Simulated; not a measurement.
Step 5 of the relaxation of Ca on the B site in zinc-blende BP, charge −1: positions (Å) and forces (eV/Å). Method: PBE, PAW (plane waves to 420 eV). 2×2×2 shifted k-points, no spin polarisation. The relaxation began from host sites, with small random moves. Other starts of this defect can end lower.

```
64
Lattice="9.0968 0.0000 0.0000 0.0000 0.0000 -9.0968 0.0000 9.0968 0.0000" Properties=species:S:1:pos:R:3:forces:R:3 pbc="T T T"
Ca     0.1891     0.1793    -0.3946    0.2203    0.2312   -0.2302
B     -0.0020     2.3299    -2.3205    0.0617   -0.0472    0.0929
B      2.3168     2.3152     0.0275    0.0200   -0.0099   -0.0036
B      2.3313    -0.0069    -2.3203   -0.0340    0.1095    0.0756
P      1.1358     3.4115    -1.1194   -0.0326   -0.0637    0.0057
P      1.1310     1.1287    -3.4044    0.0081   -0.0021   -0.0191
P      3.4139     1.1316    -1.1208   -0.0750    0.0009    0.0337
P      3.4059     3.4033    -3.3967    0.0081    0.0141   -0.0022
B     -0.0034     4.5463     0.0136    0.0042   -0.0172    0.0037
B     -0.0233     6.7501    -2.3262   -0.0974    0.0790    0.1321
B      2.3387     6.7461     0.0403   -0.1023    0.1360    0.1207
B      2.2694     4.5426    -2.2606    0.0049   -0.0315   -0.0011
P      1.5301     7.5307    -1.5087    0.0446   -0.1059    0.0379
P      1.1119     5.6476    -3.4357    0.0777    0.0134    0.0214
P      3.4418     5.6492    -1.1030   -0.0068    0.0132   -0.0590
P      3.4473     7.9748    -3.4384   -0.0170   -0.1385    0.0082
B     -0.0036    -0.0054    -4.5424   -0.0101   -0.0192    0.0188
B     -0.0128     2.3233    -6.7491    0.0194    0.0120   -0.0219
B      2.2708     2.2675    -4.5371   -0.0032    0.0052    0.0234
B      2.3286    -0.0162    -6.7504   -0.0392    0.0239    0.0226
P      1.1160     3.4331    -5.6480    0.0526    0.0161    0.0173
P      1.3867     1.3836    -7.6524   -0.3546   -0.3586   -0.3345
P      3.4362     1.1137    -5.6485    0.0134    0.0492    0.0187
P      3.4404     3.4378    -7.9664    0.0186    0.0216    0.0781
B     -0.0052     4.5563    -4.5606    0.0455    0.0062   -0.0255
B     -0.0119     6.7973    -6.7853    0.0078    0.0169   -0.0830
B      2.2725     6.8179    -4.5353   -0.0290   -0.0031   -0.0108
B      2.2725     4.5382    -6.8111   -0.0244   -0.0089   -0.0109
P      1.1365     7.9472    -5.6719    0.0101    0.0284   -0.0400
P      1.1327     5.6759    -7.9385    0.0031    0.0793    0.0303
P      3.4076     5.6833    -5.6779    0.0282   -0.0203    0.0322
P      3.4157     7.9561    -7.9401   -0.0221   -0.0590   -0.0229
B      4.5489    -0.0056     0.0135   -0.0089   -0.0029    0.0116
B      4.5446     2.2670    -2.2613   -0.0281    0.0056    0.0101
B      6.7471     2.3372     0.0409    0.1539   -0.1217    0.1065
B      6.7498    -0.0232    -2.3286    0.1217   -0.1227    0.1469
P      5.6511     3.4397    -1.1028    0.0069   -0.0118   -0.0629
P      5.6495     1.1101    -3.4357    0.0041    0.0878   -0.0089
P      7.5376     1.5230    -1.5039   -0.0763    0.0458    0.0632
P      7.9772     3.4445    -3.4383   -0.1298   -0.0162    0.0140
B      4.5583     4.5564     0.0154   -0.0021   -0.0064    0.0002
B      4.5451     6.8187    -2.2614    0.0156    0.0107    0.0111
B      6.7980     6.7951     0.0286    0.0256    0.0575   -0.0093
B      6.8212     4.5428    -2.2612    0.0164    0.0165    0.0250
P      5.6803     7.9474    -1.1224    0.0755   -0.0199    0.0059
P      5.6868     5.6839    -3.3977   -0.0250   -0.0201   -0.0114
P      7.9489     5.6787    -1.1189   -0.0083    0.0563   -0.0567
P      7.9533     7.9507    -3.4095    0.0019    0.0371    0.0372
B      4.5587    -0.0072    -4.5606    0.0066    0.0523   -0.0211
B      4.5406     2.2702    -6.8114   -0.0042   -0.0236    0.0059
B      6.8207     2.2688    -4.5355    0.0037   -0.0166   -0.0185
B      6.7977    -0.0166    -6.7849    0.0550    0.0458   -0.0741
P      5.6857     3.4049    -5.6774   -0.0133    0.0282    0.0225
P      5.6793     1.1296    -7.9352    0.0492    0.0134   -0.0397
P      7.9509     1.1339    -5.6748   -0.0145   -0.0219    0.0169
P      7.9591     3.4132    -7.9408   -0.0611   -0.0355    0.0084
B      4.5464     4.5435    -4.5370   -0.0054    0.0001    0.0082
B      4.5554     6.8181    -6.8117    0.0017    0.0094   -0.0116
B      6.8201     6.8172    -4.5458   -0.0127   -0.0053   -0.0009
B      6.8205     4.5531    -6.8116    0.0153   -0.0050   -0.0162
P      5.6760     7.9686    -5.6680    0.0100   -0.1236    0.0132
P      5.6740     5.6715    -7.9622   -0.0081   -0.0040    0.0899
P      7.9706     5.6740    -5.6686   -0.0955    0.0136    0.0016
P      7.8700     7.8691    -7.8518    0.1305    0.1067   -0.1767
```

The cell's energy here lies 0.25 eV above the relaxed end, reached after 9 steps.
